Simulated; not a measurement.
# Effect of biaxial strain +1.00 %, plane normal [111], relaxed out of plane on KMgF3

Start from KMgF3 in the cubic perovskite structure (space group Pm-3m, No. 221; a = 4.0541 Å). Axes: x, y, z lie along the cube axes.

It is then changed as follows: biaxial strain +1.00 %, plane normal [111], relaxed out of plane (Cartesian); in-plane vectors clamped, the third vector and the atoms free.

Computed with PBE, PAW, 420 eV (without spin-orbit coupling). Settings: 8×8×8 k-points, 0.05 eV Fermi–Dirac smearing.

The shortest interatomic distance grows by 0.010 Å to 2.037 Å and the energy rises by 1.1 meV/atom. The pressure (mean of the normal stresses, compression positive) decreases by 0.91 GPa, from 0.01 GPa to -0.90 GPa and the band gap drops by 0.11 eV (6.96 eV → 6.85 eV). The gap character comes out as indirect, T → Γ and the electron mass is still 0.52 mₑ (at Γ). The out-of-plane strain is -0.57 % and the ratio −ε⊥/ε∥ is 0.57. The mean in-plane stress (compression positive) is -1.3 GPa.

Final structure (turned so that z lies along the plane normal):

```yaml
crystal:
  lattice:
    - [5.79073, 0.00000, 0.00000]
    - [2.89537, 5.01492, 0.00000]
    - [2.89537, -1.67164, 2.32735]
  atoms:
    - { symbol: K, position: [0.00000, 0.00000, 0.00000] }
    - { symbol: Mg, position: [0.00000, 0.50000, 0.50000] }
    - { symbol: F, position: [0.50000, 0.00000, 0.00000] }
    - { symbol: F, position: [0.00000, 0.50000, 0.00000] }
    - { symbol: F, position: [0.50000, 0.50000, 0.00000] }
```

Masses are band curvatures over ±0.01 Å⁻¹ around the edge. No phonon test of stability was made. Labels are those of the standard path for the cell's own space group.
